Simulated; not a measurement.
**Unnamed-code run on CuGaSe₂ (P1, 8 atoms in the cell): self-consistent single point**

Method: PBE, PAW files (plane waves; the unnamed code).

The input file:

Unnamed-code input:
```yaml
# CuGaSe2
crystal:
  lattice:
    - [-2.805000, 2.805000, 5.510000]
    - [2.805000, -2.805000, 5.510000]
    - [2.805000, 2.805000, -5.510000]
  atoms:
    - { symbol: Ga, position: [0.496805, 0.496698, -0.009005] }
    - { symbol: Ga, position: [0.255712, 0.748831, 0.501542] }
    - { symbol: Cu, position: [0.001038, 0.001049, 0.003750] }
    - { symbol: Cu, position: [0.747418, 0.249203, 0.498266] }
    - { symbol: Se, position: [0.877144, 0.872459, 0.502106] }
    - { symbol: Se, position: [0.124645, 0.622751, -0.005112] }
    - { symbol: Se, position: [0.374362, 0.381621, 0.504173] }
    - { symbol: Se, position: [0.622875, 0.127388, 0.004280] }
basis:
  ecutwfc: 420.0
kpoints:
  mp_grid: { grid: [3, 3, 4] }
hamiltonian:
  xc: pbe
  pseudopotentials: { paw: { folder: ./paw }, kind: paw }
scf:
  occupations: { method: gaussian, width: 0.05 }
output:
  forces: true
  eigenvalues: true
  stress: true
```

Output (repeated stretches shortened):

```
WARN dft: RAYON_NUM_THREADS=1 ignored (pool sized by the plan → 1); use --threads N
Pseudopotentials: kind: paw
Pseudopotential: Ga, paw, valence charge 13
Pseudopotential: Cu, paw, valence charge 19
Pseudopotential: Se, paw, valence charge 16
Crystal: 8 atoms, lattice volume = 173.411 Å³
Basis set: ecut = 420 eV, 3427 PW (Γ), exchange–correlation on 96×96×96 points (8 copies of the dense FFT grid, shifted against one another)
Bands: 77, of which v1, the nominal top of the filled ones, is band 64 counted from 1 (63 counted from 0)
Symmetry: 1 space group operations
Space group: P1 (ITA 1), of the structure as read, at distance tolerance 5.6e-5 Å
k-points: 19 of 36 (time reversal used)
Initial density: superposition of atomic densities (chi_scale 0.1, normalization cell, long waves kept (reshape's long-wave potential 0.00 eV rms))
Initial wavefunctions: pseudopotential atomic-orbital guess
Eigensolver: davidson
Functional: x = pbe(κ = 0.804, μ = 0.2195149727645171), c = pbe(β = 0.06672455060314922)
SCF iter   1: F=—  HF=-42697.550005 eV  |F-HF|=—  |Δ(HF+E_count)|=         —  Δρ=5.72e-2  dr2=4.11e0  ethr=3.10e-3  ⟨swp⟩=5.7  Hψ=4858  notcnv=0  defer=2
all-band conjugate gradients solve this SCF's bands
preconditioner: auto → Resta (q_TF=auto, 2.594 Å⁻¹)
SCF iter   2: F=—  HF=-42696.826442 eV  |F-HF|=—  |Δ(HF+E_count)|=   7.24e-1  Δρ=4.57e-2  dr2=1.93e0  ethr=3.10e-3  ⟨swp⟩=2.6  Hψ=2572  notcnv=0  defer=135
preconditioner: auto → Kerker (q_TF=auto, 2.594 Å⁻¹)
SCF iter   3: F=—  HF=-42696.633913 eV  |F-HF|=—  |Δ(HF+E_count)|=   1.93e-1  Δρ=2.39e-2  dr2=7.73e-1  ethr=1.51e-3  ⟨swp⟩=2.1  Hψ=3026  notcnv=0  defer=131
SCF iter   4: F=—  HF=-42696.438697 eV  |F-HF|=—  |Δ(HF+E_count)|=   1.95e-1  Δρ=8.67e-3  dr2=9.97e-2  ethr=6.04e-4  ⟨swp⟩=2.1  Hψ=1953  notcnv=0  defer=131
SCF iter   5: F=—  HF=-42696.433119 eV  |F-HF|=—  |Δ(HF+E_count)|=   5.58e-3  Δρ=3.69e-3  dr2=2.01e-2  ethr=7.79e-5  ⟨swp⟩=2.1  Hψ=2214  notcnv=0  defer=131
SCF iter   6: F=—  HF=-42696.429007 eV  |F-HF|=—  |Δ(HF+E_count)|=   4.11e-3  Δρ=1.63e-3  dr2=6.10e-3  ethr=1.57e-5  ⟨swp⟩=2.0  Hψ=2121  notcnv=0  defer=131
SCF iter   7: F=—  HF=-42696.432431 eV  |F-HF|=—  |Δ(HF+E_count)|=   3.42e-3  Δρ=9.51e-4  dr2=1.77e-3  ethr=4.77e-6  ⟨swp⟩=2.0  Hψ=2396  notcnv=0  defer=131
SCF iter   8: F=—  HF=-42696.432943 eV  |F-HF|=—  |Δ(HF+E_count)|=   5.12e-4  Δρ=9.11e-4  dr2=8.72e-4  ethr=1.38e-6  ⟨swp⟩=2.0  Hψ=2445  notcnv=0  defer=131
SCF iter   9: F=—  HF=-42696.432973 eV  |F-HF|=—  |Δ(HF+E_count)|=   3.02e-5  Δρ=4.24e-4  dr2=1.95e-4  ethr=6.81e-7  ⟨swp⟩=2.0  Hψ=2536  notcnv=0  defer=131
SCF iter  10: F=—  HF=-42696.433067 eV  |F-HF|=—  |Δ(HF+E_count)|=   9.41e-5  Δρ=1.86e-4  dr2=4.08e-5  ethr=1.53e-7  ⟨swp⟩=2.0  Hψ=1694  notcnv=0  defer=131
SCF iter  11: F=—  HF=-42696.433101 eV  |F-HF|=—  |Δ(HF+E_count)|=   3.37e-5  Δρ=8.82e-5  dr2=1.01e-5  ethr=3.19e-8  ⟨swp⟩=2.0  Hψ=2620  notcnv=0  defer=131
SCF iter  12: F=—  HF=-42696.433109 eV  |F-HF|=—  |Δ(HF+E_count)|=   7.71e-6  Δρ=1.15e-4  dr2=1.39e-5  ethr=7.86e-9  ⟨swp⟩=2.0  Hψ=2557  notcnv=0  defer=131
SCF iter  13: F=—  HF=-42696.433106 eV  |F-HF|=—  |Δ(HF+E_count)|=   3.06e-6  Δρ=4.33e-5  dr2=2.01e-6  ethr=7.86e-9  ⟨swp⟩=2.0  Hψ=1600  notcnv=0  defer=131
SCF iter  14: F=—  HF=-42696.433105 eV  |F-HF|=—  |Δ(HF+E_count)|=   3.11e-7  Δρ=8.18e-6  dr2=1.08e-7  ethr=1.57e-9  ⟨swp⟩=2.0  Hψ=2520  notcnv=0  defer=131
SCF iter  15: F=-42696.433105 eV  HF=-42696.433105 eV  |F-HF|=7.13e-9  |Δ(HF+E_count)|=   2.22e-8  Δρ=3.50e-6  dr2=2.15e-8  ethr=7.81e-11  ⟨swp⟩=10.3  Hψ=6987  notcnv=0
SCF 1 converged in 15 iterations: F = -42696.433105 eV  dr2 = 2.15e-8
SCF converged after 15 iterations
Free energy (F): -42696.433105 eV
Harris-Foulkes:  -42696.433105 eV  (|F-HF|=7.13e-9)
Internal energy: -42696.433103 eV  (E = F + TS)
E sigma→0 (E₀):  -42696.433104 eV
Entropy (-TS):   -0.000002 eV (-0.000 meV/atom)
Fermi energy:    8.717940 eV
--- Per-component energies (eV) ---
  E_band       = -2648.629943
  E_kinetic    = 1190.345866
  E_local      = -25638.930432  (includes V_loc(G=0)·N_el)
  E_nonlocal   = 194.020038
  E_hartree    = 12663.174321
  E_xc         = -603.719612
  E_vxc        = -649.972731  (∫ρ·V_xc dr)
  E_paw        = -16145.438716  (= ΣΔE_a)
  E_vpaw       = -3070.452061  (= ΣTr[D̂ρ^β])
  E_aug_tail   = 0.000036  (compensation charges beyond the density's cutoff)
  E_ewald      = -14355.884606
  E_smearing   = -0.000002  (= −TS)
  E_closure    = 0.000000  (closes the sum)
  Σ components = -42696.433105   (vs F -42696.433105, Δ=0.00e0)
--- Forces (eV/Å), atoms counted from 1 ---
  atom   1  Ga     0.30289201     0.34191849    -0.10762754
  atom   2  Ga     0.20231095    -0.41710321     0.11428704
  atom   3  Cu     0.03757935    -0.05072006    -0.01383216
  atom   4  Cu     0.00279466     0.11720051    -0.10628531
  atom   5  Se     0.26802148    -0.11549177     0.08340539
  atom   6  Se     0.18306376    -0.25627211    -0.15669892
  atom   7  Se    -0.87849253     0.03236175    -0.04309250
  atom   8  Se    -0.11816824     0.34810408     0.22984573
  max |Σ_I F_I| component: 2.32e-6 eV/Å
--- Stress (GPa, compression-positive) ---
        3.176088       0.068880       0.016573
        0.068880       3.095551      -0.535447
        0.016573      -0.535447       3.254315
  P = ⅓ Tr σ = 3.1753 GPa (31.753 kbar)
  The stress holds the Pulay correction. Without it, at fixed plane waves, as pw.x and ABINIT print it: P = 3.1243 GPa
--- Band table (eV; the first three rows and the last of 19) ---
  k-point 0: bands = ["-103.0997", "-103.0749", "-60.5188", "-60.4982", "-60.4917", "-60.4839", "-60.4710", "-60.4647", "-39.5420", "-39.5391", "-39.4891", "-39.4874", "-39.4826", "-39.4677", "-39.4655", "-39.4467", "-39.4359", "-39.4301", [...]
  k-point 1: bands = ["-103.0997", "-103.0749", "-60.5188", "-60.4982", "-60.4917", "-60.4839", "-60.4710", "-60.4647", "-39.5420", "-39.5391", "-39.4891", "-39.4874", "-39.4826", "-39.4677", "-39.4655", "-39.4467", "-39.4359", "-39.4301", [...]
  k-point 2: bands = ["-103.0997", "-103.0749", "-60.5188", "-60.4982", "-60.4917", "-60.4839", "-60.4710", "-60.4647", "-39.5420", "-39.5391", "-39.4891", "-39.4874", "-39.4826", "-39.4677", "-39.4655", "-39.4467", "-39.4359", "-39.4301", [...]
  k-point 18: bands = ["-103.0997", "-103.0749", "-60.5188", "-60.4982", "-60.4917", "-60.4839", "-60.4710", "-60.4647", "-39.5420", "-39.5391", "-39.4891", "-39.4874", "-39.4826", "-39.4677", "-39.4655", "-39.4467", "-39.4359", "-39.4301", [...]
```

The run converged in 15 iterations.

The starting cell has typed, rounded lattice constants, without a prior relaxation at this level. Its atoms were displaced at random from the sites of space group no. 122. Spin polarisation is off. With a pressure of about 3 GPa the cell is away from its equilibrium volume at this level. The unnamed code's pressure includes its estimate of the finite-basis (Pulay) stress.
